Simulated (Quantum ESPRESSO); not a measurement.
Quantum ESPRESSO is run on MgAl2O4 (Fd-3m, 14 atoms in the cell), and the run fails. The aim is a self-consistent single point with DFT, PBE, plane waves, GBRV 1.5 ultrasoft (PBE) pseudopotentials.

Cell that was meant: a = 5.6503 Å, b = 5.6503 Å, c = 5.6503 Å, α = 60.00°, β = 60.00°, γ = 60.00°.

Part of the input:

```fortran
O     0.86128000    0.41616000    0.86128000
O     0.38872000    0.38872000    0.83384000
K_POINTS {automatic}
7 7 7
CELL_PARAMETERS {angstrom}
   0.00000000     3.99534900     3.99534900
   3.99534900     0.00000000     3.99534900
```

Output, abridged:

```
     This program is part of the open-source Quantum ESPRESSO suite
     for quantum simulation of materials; please cite

 %%%%%%%%%%%%%%%%%%%%%%%%%%%%%%%%%%%%%%%%%%%%%%%%%%%%%%%%%%%%%%%%%%%%%%%%%%%%%%
     Error in routine card_kpoints (1):
      end of file while reading automatic k points
 %%%%%%%%%%%%%%%%%%%%%%%%%%%%%%%%%%%%%%%%%%%%%%%%%%%%%%%%%%%%%%%%%%%%%%%%%%%%%%

     stopping ...
```

Question: Read the log: what does the program object to, and what is the fix?

Answer: The fault is an automatic mesh without its three shifts. The card takes six integers. To fix it, add the shifts. The program stopped before any SCF iteration.

An input that runs soundly differs in these lines (not the only fix; some lines may just follow from the change or write a value another way):
```diff
-7 7 7
+7 7 7  0 0 0
```

With that input, the run converged in 10 iterations: free energy E − TS -7315.9226 eV; top of the valence band (on the code's own zero) 6.94 eV; gap on the k-point mesh 5.75 eV; pressure 15.31 GPa; largest force (vector length) 0.498 eV/Å (DFT, PBE, plane waves, GBRV 1.5 ultrasoft (PBE) pseudopotentials).

On the sound input: the starting cell comes from a database of computed structures (which also holds hypothetical and non-ambient phases and stackings), without a prior relaxation at this level. Its lattice was rescaled by a random factor within 2.5 % of one. With a pressure of about 15 GPa the cell is away from its equilibrium volume at this level.
